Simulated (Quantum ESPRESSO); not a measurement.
**Quantum ESPRESSO run on SrHfO₃ (Pm-3m, 5 atoms in the cell): self-consistent single point**

Method of the run: PBEsol, PseudoDojo standard norm-conserving (PBESOL) pseudopotentials (plane waves; Quantum ESPRESSO 7.5).

Input as run:

```fortran
&control
    calculation = 'scf'
    outdir = './tmp/'
    pseudo_dir = './'
    tprnfor = .true.
    tstress = .true.
/
&system
    ibrav = 0
    nat = 5
    ntyp = 3
    ecutwfc = 85
    occupations = 'smearing'
    smearing = 'fermi-dirac'
    degauss = 0.0036749
/
&electrons
    conv_thr = 1.0e-11
    mixing_beta = 0.5
/
ATOMIC_SPECIES
O     15.9990  O.upf
Sr    87.6200  Sr.upf
Hf   178.4900  Hf.upf
ATOMIC_POSITIONS crystal
O     0.5000000000    0.0000000000    0.0000000000
O     0.0000000000    0.5000000000    0.0000000000
O     0.0000000000    0.0000000000    0.5000000000
Sr    0.5000000000    0.5000000000    0.5000000000
Hf    0.0000000000    0.0000000000    0.0000000000
K_POINTS automatic
8 8 8  0 0 0
CELL_PARAMETERS angstrom
   4.1138000000     0.0000000000     0.0000000000
   0.0000000000     4.1138000000     0.0000000000
   0.0000000000     0.0000000000     4.1138000000
```

Output (repeated stretches shortened):

```
     Message from routine setup:
     using ibrav=0 with symmetry is DISCOURAGED, use correct ibrav instead
     G-vector sticks info
     --------------------
     sticks:   dense  smooth     PW     G-vecs:    dense   smooth      PW
     Sum        1633    1633    481                49557    49557    7809

     bravais-lattice index     =            0
     lattice parameter (alat)  =       7.7740  a.u.
     unit-cell volume          =     469.8142 (a.u.)^3
     number of atoms/cell      =            5
     number of atomic types    =            3
     number of electrons       =        40.00
     number of Kohn-Sham states=           24
     kinetic-energy cutoff     =      85.0000  Ry
     charge density cutoff     =     340.0000  Ry
     scf convergence threshold =      1.0E-11
     mixing beta               =       0.5000
     number of iterations used =            8  plain     mixing
     Exchange-correlation= PBESOL
                           (   1   4  10   8   0   0   0)

     crystal axes: (cart. coord. in units of alat)
               a(1) = (   1.000000   0.000000   0.000000 )
               a(2) = (   0.000000   1.000000   0.000000 )
               a(3) = (   0.000000   0.000000   1.000000 )

     reciprocal axes: (cart. coord. in units 2 pi/alat)
               b(1) = (  1.000000  0.000000  0.000000 )
               b(2) = (  0.000000  1.000000  0.000000 )
               b(3) = (  0.000000  0.000000  1.000000 )

     ./O.upf
     Pseudo is Norm-conserving + core correction, Zval =  6.0
     Using radial grid of  936 points,  5 beta functions with:

     ./Sr.upf
     Pseudo is Norm-conserving + core correction, Zval = 10.0
     Using radial grid of 1834 points,  6 beta functions with:

     ./Hf.upf
     Pseudo is Norm-conserving + core correction, Zval = 12.0
     Using radial grid of 1656 points,  8 beta functions with:

     atomic species   valence    mass     pseudopotential
     O                 6.00    15.99900     O ( 1.00)
     Sr               10.00    87.62000     Sr( 1.00)
     Hf               12.00   178.49000     Hf( 1.00)

     48 Sym. Ops., with inversion, found

   Cartesian axes

     site n.     atom                  positions (alat units)
         1        O      tau(   1) = (   0.5000000   0.0000000   0.0000000  )
         2        O      tau(   2) = (   0.0000000   0.5000000   0.0000000  )
         3        O      tau(   3) = (   0.0000000   0.0000000   0.5000000  )
         4        Sr     tau(   4) = (   0.5000000   0.5000000   0.5000000  )
         5        Hf     tau(   5) = (   0.0000000   0.0000000   0.0000000  )

     number of k points=    35  Fermi-Dirac smearing, width (Ry)=  0.0037
                       cart. coord. in units 2pi/alat
        k(    1) = (   0.0000000   0.0000000   0.0000000), wk =   0.0039062
        k(    2) = (   0.0000000   0.0000000   0.1250000), wk =   0.0234375
        k(    3) = (   0.0000000   0.0000000   0.2500000), wk =   0.0234375
   [... 32 lines left out ...]

     Dense  grid:    49557 G-vectors     FFT dimensions: (  45,  45,  45)

     Initial potential from superposition of free atoms

     starting charge      39.9905, renormalised to      40.0000

     Self-consistent Calculation

     iteration #  1     ecut=    85.00 Ry     beta= 0.50
     Davidson diagonalization with overlap
     ethr =  1.00E-02,  avg # of iterations =  3.3

     total energy              =    -280.29473779 Ry
     estimated scf accuracy    <       1.43378889 Ry

     iteration #  2     ecut=    85.00 Ry     beta= 0.50
     Davidson diagonalization with overlap
     ethr =  3.58E-03,  avg # of iterations =  2.9

     total energy              =    -280.75714612 Ry
     estimated scf accuracy    <       0.49506268 Ry

     iteration #  3     ecut=    85.00 Ry     beta= 0.50
     Davidson diagonalization with overlap
     ethr =  1.24E-03,  avg # of iterations =  2.5

     total energy              =    -280.83292351 Ry
     estimated scf accuracy    <       0.01609865 Ry

   [... 9 blocks of this kind left out ...]

     iteration # 13     ecut=    85.00 Ry     beta= 0.50
     Davidson diagonalization with overlap
     ethr =  2.59E-12,  avg # of iterations =  3.2

     total energy              =    -280.83990061 Ry
     estimated scf accuracy    <          1.6E-11 Ry

     iteration # 14     ecut=    85.00 Ry     beta= 0.50
     Davidson diagonalization with overlap
     ethr =  1.00E-13,  avg # of iterations =  3.6

     End of self-consistent calculation

          k = 0.0000 0.0000 0.0000 (  6235 PWs)   bands (ev):

   -50.4286 -23.9907 -19.2698 -19.2698 -19.2698  -7.6445  -6.9461  -6.9461
    -5.9645  -5.9645  -5.9645   7.1608   7.1608   7.1608   8.1821   8.1821
     8.1821   8.9080   8.9080   8.9080  12.9115  12.9115  12.9115  13.7247

          k = 0.0000 0.0000 0.1250 (  6223 PWs)   bands (ev):

   -50.4285 -23.9894 -19.2929 -19.2690 -19.2690  -7.6436  -6.9423  -6.8870
    -5.9617  -5.9617  -5.8777   6.9456   7.1364   7.1364   8.0234   8.0234
     8.0698   8.4079   8.8549   8.8549  12.9792  13.2951  13.2951  14.0697

   [... 33 blocks of this kind left out ...]

     the Fermi energy is    11.4566 ev

!    total energy              =    -280.83990061 Ry
     estimated scf accuracy    <          3.5E-12 Ry
     smearing contrib. (-TS)   =      -0.00000000 Ry
     internal energy E=F+TS    =    -280.83990061 Ry

     The total energy is F=E-TS. E is the sum of the following terms:
     one-electron contribution =     -61.48685994 Ry
     hartree contribution      =      52.31613777 Ry
     xc contribution           =     -69.94837652 Ry
     ewald contribution        =    -201.72080191 Ry

     convergence has been achieved in  14 iterations

     Forces acting on atoms (cartesian axes, Ry/au):

     atom    1 type  1   force =     0.00000000    0.00000000    0.00000000
   [... zero for the other atoms too ...]

     Total force =     0.000000     Total SCF correction =     0.000000

          total   stress  (Ry/bohr**3)                   (kbar)     P=      -25.94
  -0.00017632   0.00000000   0.00000000          -25.94        0.00        0.00
   0.00000000  -0.00017632   0.00000000            0.00      -25.94        0.00
   0.00000000   0.00000000  -0.00017632            0.00        0.00      -25.94

   JOB DONE.
```

The run converged in 14 iterations.

The starting cell comes from a database of published, mostly measured structures (it also holds non-ambient and calculated ones), without a prior relaxation at this level.

Cost on one core of a shared machine: roughly 80 s.
